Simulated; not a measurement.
A 107-atom cell of Al vacancy + W on the Al site in fcc Al, charge 0, off equilibrium (a step of a relaxation). Calculation: PBE, PAW (plane waves to 420 eV). 4×4×4 shifted k-points, no spin polarisation. The relaxation began from host sites. No random moves were made, so the site's symmetry is held.

```
107
Lattice="12.126 0.000 0.000 0.000 12.126 0.000 0.000 0.000 12.126" Properties=species:S:1:pos:R:3 pbc="T T T"
W      0.000     2.021     2.021
Al     2.021     0.000     2.021
Al     2.021     2.021     0.000
Al     0.000     0.000     4.042
Al     0.000     2.021     6.063
Al     2.021     0.000     6.063
Al     2.021     2.021     4.042
Al     0.000     0.000     8.084
Al     0.000     2.021    10.105
Al     2.021     0.000    10.105
Al     2.021     2.021     8.084
Al     0.000     4.042     0.000
Al     0.000     6.063     2.021
Al     2.021     4.042     2.021
Al     2.021     6.063     0.000
Al     0.000     4.042     4.042
Al     0.000     6.063     6.063
Al     2.021     4.042     6.063
Al     2.021     6.063     4.042
Al     0.000     4.042     8.084
Al     0.000     6.063    10.105
Al     2.021     4.042    10.105
Al     2.021     6.063     8.084
Al     0.000     8.084     0.000
Al     0.000    10.105     2.021
Al     2.021     8.084     2.021
Al     2.021    10.105     0.000
Al     0.000     8.084     4.042
Al     0.000    10.105     6.063
Al     2.021     8.084     6.063
Al     2.021    10.105     4.042
Al     0.000     8.084     8.084
Al     0.000    10.105    10.105
Al     2.021     8.084    10.105
Al     2.021    10.105     8.084
Al     4.042     0.000     0.000
Al     4.042     2.021     2.021
Al     6.063     0.000     2.021
Al     6.063     2.021     0.000
Al     4.042     0.000     4.042
Al     4.042     2.021     6.063
Al     6.063     0.000     6.063
Al     6.063     2.021     4.042
Al     4.042     0.000     8.084
Al     4.042     2.021    10.105
Al     6.063     0.000    10.105
Al     6.063     2.021     8.084
Al     4.042     4.042     0.000
Al     4.042     6.063     2.021
Al     6.063     4.042     2.021
Al     6.063     6.063     0.000
Al     4.042     4.042     4.042
Al     4.042     6.063     6.063
Al     6.063     4.042     6.063
Al     6.063     6.063     4.042
Al     4.042     4.042     8.084
Al     4.042     6.063    10.105
Al     6.063     4.042    10.105
Al     6.063     6.063     8.084
Al     4.042     8.084     0.000
Al     4.042    10.105     2.021
Al     6.063     8.084     2.021
Al     6.063    10.105     0.000
Al     4.042     8.084     4.042
Al     4.042    10.105     6.063
Al     6.063     8.084     6.063
Al     6.063    10.105     4.042
Al     4.042     8.084     8.084
Al     4.042    10.105    10.105
Al     6.063     8.084    10.105
Al     6.063    10.105     8.084
Al     8.084     0.000     0.000
Al     8.084     2.021     2.021
Al    10.105     0.000     2.021
Al    10.105     2.021     0.000
Al     8.084     0.000     4.042
Al     8.084     2.021     6.063
Al    10.105     0.000     6.063
Al    10.105     2.021     4.042
Al     8.084     0.000     8.084
Al     8.084     2.021    10.105
Al    10.105     0.000    10.105
Al    10.105     2.021     8.084
Al     8.084     4.042     0.000
Al     8.084     6.063     2.021
Al    10.105     4.042     2.021
Al    10.105     6.063     0.000
Al     8.084     4.042     4.042
Al     8.084     6.063     6.063
Al    10.105     4.042     6.063
Al    10.105     6.063     4.042
Al     8.084     4.042     8.084
Al     8.084     6.063    10.105
Al    10.105     4.042    10.105
Al    10.105     6.063     8.084
Al     8.084     8.084     0.000
Al     8.084    10.105     2.021
Al    10.105     8.084     2.021
Al    10.105    10.105     0.000
Al     8.084     8.084     4.042
Al     8.084    10.105     6.063
Al    10.105     8.084     6.063
Al    10.105    10.105     4.042
Al     8.084     8.084     8.084
Al     8.084    10.105    10.105
Al    10.105     8.084    10.105
Al    10.105    10.105     8.084
```

Task: Which atoms (counted from 1) feel the largest forces, and how much energy is released by the end of this relaxation?

Result: 
| atom | Fx | Fy | Fz | size (eV/Å) |
|---|---|---|---|---|
| W1 | 0.00 | 0.49 | 0.49 | 0.69 |
| Al2 | -0.50 | 0.32 | -0.22 | 0.63 |
| Al3 | -0.50 | -0.22 | 0.32 | 0.63 |
| Al75 | 0.50 | -0.22 | 0.32 | 0.63 |
| Al74 | 0.50 | 0.32 | -0.22 | 0.63 |
| Al16 | 0.00 | -0.39 | -0.39 | 0.55 |
Relaxation lowers the energy by 0.46 eV.
